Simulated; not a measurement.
# Antifluorite Li2S

Calculation: PBEsol (PAW).

Settings: plane-wave cutoff 520 eV, 10×10×10 k mesh, scalar-relativistic PAW data made under PBE.

Cell: relaxed at this level.

```
Item                                        Result
----------------------------------------  --------
elastic constant C11                      85.8 GPa
elastic constant C12                      20.2 GPa
elastic constant C44                      34.2 GPa
Voigt–Reuss–Hill bulk modulus             42.1 GPa
polycrystal shear modulus (Hill average)  33.6 GPa
Young modulus                             79.7 GPa
Poisson ratio                                0.184
```

Elastic constants are with the ions relaxed.

Computed values are for the static lattice.

The result took very roughly 2.4 core-minutes.
